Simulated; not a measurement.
Hypothetical fluorite HfSi2: pressure −1 GPa

Start from HfSi2 in the fluorite structure (space group Fm-3m, No. 225; a = 6.183 Å; a hypothetical phase, not in the database extracts checked).

Modification: a negative pressure, −1 GPa.

Calculations: PBEsol/PAW, spin-orbit coupling left out, earlier PAW set. Γ-centred 13×13×13 mesh, Fermi–Dirac width 0.05 eV.

| quantity | base | changed | shift |
|---|---|---|---|
| volume per atom | 19.70 Å³ | 19.93 Å³ | +0.23 Å³ |
| density | 6.59 g/cm³ | 6.52 g/cm³ | -0.076 g/cm³ |
| lattice parameter a | 6.183 Å | 6.207 Å | +0.024 Å |
| shortest interatomic distance | 2.677 Å | 2.688 Å | +0.0103 Å |
| enthalpy H = E + PV relative to the base's energy | – | -0.12 eV/atom | – |
| band gap | zero | zero | – |

Final structure:

```xyz
3
Lattice="0.0000 3.1035 3.1035 3.1035 0.0000 3.1035 3.1035 3.1035 0.0000" Properties=species:S:1:pos:R:3 pbc="T T T"
Hf     0.0000     0.0000     0.0000
Si     1.5517     1.5517     1.5517
Si     4.6552     4.6552     4.6552
```

Load acts through the strain it causes; cell and atoms are relaxed under it. Whether these cells are dynamically stable was not tested. The final runs are not spin-polarised.
